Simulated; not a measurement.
**cubic BaZrO3 (0 0 1) on zinc-blende GaAs (0 0 1) (film strained to the substrate, faces as cut)**

A periodic stack without vacuum, cubic BaZrO3 (0 0 1) on zinc-blende GaAs (0 0 1) (film strained to the substrate, faces as cut): substrate slab As5Ga6, film Ba2Zr3O8, surface cells [[1, 0], [1, 1]] and [[0, 1], [-1, 0]], film strained by -3.9 and -3.9 %, faces Ga/Ga and OZr/OZr as cut (like faces can put a slab off its formula).

The start was prepared with a machine-learned potential, and the result is one local minimum, with the in-plane cell held and forces under 0.04 eV/Å; the film can end far from its bulk form.

Method: PBE (plane waves to 420 eV, PAW). No spin–orbit coupling; PBE gaps are too small against experiment. Its k-point mesh 6×6×1, Fermi–Dirac width 0.05 eV.

| Item | Value |
|---|---|
| interface area | 16.5 Å² |
| period | 28.03 Å |
| gaps between the outermost planes at the two interfaces | 2.89 and 1.80 Å |
| Ga–Zr contacts across the interfaces within 1.22 times the sum of covalent radii | 3, mean 3.15 Å |
| As–Zr contacts across the interfaces within 1.22 times the sum of covalent radii | 1, mean 3.32 Å |
| Ga–O contacts across the interfaces within 1.22 times the sum of covalent radii | 1, mean 2.03 Å |
| spin-polarised check at this geometry | falls back to no moment |
| slope of the mean potential energy in the substrate | +1.6 MV/cm × e |

```yaml
crystal:
  lattice:
    - [4.05752, 0.00055, 0.20813]
    - [0.00287, 4.06249, -0.06228]
    - [-0.21121, -1.46254, 28.08069]
  atoms:
    - { symbol: As, position: [0.17113, 0.47697, 0.08131] }
    - { symbol: As, position: [0.10519, 0.58412, 0.28964] }
    - { symbol: As, position: [0.63723, 0.03942, 0.18702] }
    - { symbol: As, position: [0.03942, 0.68246, 0.49588] }
    - { symbol: As, position: [0.57423, 0.13324, 0.39216] }
    - { symbol: Ga, position: [0.15298, 0.99552, 0.13587] }
    - { symbol: Ga, position: [0.68296, 0.72549, 0.04337] }
    - { symbol: Ga, position: [0.08971, 0.10823, 0.34111] }
    - { symbol: Ga, position: [0.62087, 0.56345, 0.23862] }
    - { symbol: Ga, position: [0.17613, 0.20558, 0.54547] }
    - { symbol: Ga, position: [0.55565, 0.65749, 0.44348] }
    - { symbol: Ba, position: [0.78415, 0.79518, 0.72374] }
    - { symbol: Zr, position: [0.30862, 0.25985, 0.64840] }
    - { symbol: O, position: [0.80376, 0.26401, 0.65806] }
    - { symbol: O, position: [0.30478, 0.76442, 0.65893] }
    - { symbol: O, position: [0.27978, 0.29914, 0.73250] }
    - { symbol: Ba, position: [0.73349, 0.86805, 0.88328] }
    - { symbol: Zr, position: [0.25804, 0.33334, 0.80443] }
    - { symbol: O, position: [0.75478, 0.33907, 0.81525] }
    - { symbol: O, position: [0.25490, 0.83816, 0.81425] }
    - { symbol: O, position: [0.23060, 0.37753, 0.89178] }
    - { symbol: Zr, position: [0.20851, 0.40701, 0.96273] }
    - { symbol: O, position: [0.70328, 0.46353, 0.97927] }
    - { symbol: O, position: [0.20763, 0.91811, 0.96427] }
```
